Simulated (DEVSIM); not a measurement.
Structure: Mo/ZrO2/SiO2/n-Si capacitor, at 300 K.

Layer 1 from the left is ZrO2, thickness (nm) 2.80. Layer 2 from the left is SiO2, thickness (nm) 0.740. Layer 3 from the left is Si, thickness (nm) 5200, Nd (cm⁻³) 1.2e16.

Metal gate on the left, work function 4.6 eV. Fixed charge at the semiconductor interface 1.1e10 cm⁻² (in units of +e); no interface traps.

The device is made up for the run: typed textbook-type constants, with dimensions and the other settings drawn at random. Values at 300 K.

ZrO2: gap (eV) 5.7, affinity (eV) 2.6, permittivity 25. SiO2: gap (eV) 9, affinity (eV) 0.9, permittivity 3.9. Si: gap (eV) 1.124, affinity (eV) 4.05, permittivity 11.7, Nc (cm⁻³) 2.86e19, Nv (cm⁻³) 3.1e19.

DEVSIM, 1D Poisson equation in equilibrium, Boltzmann statistics, complete ionisation; no quantum confinement or tunnelling. Metal contacts follow the ideal Schottky-Mott rule: no Fermi-level pinning, no interface dipoles.

Problem. What does the simulation give for the flat-band voltage, the threshold voltage (band bending 2φF), the minimum of the low-frequency capacitance?

Solution. flat-band voltage 0.35 V; threshold voltage (band bending 2φF) -0.39 V; minimum of the low-frequency capacitance 0.0413 μF/cm².
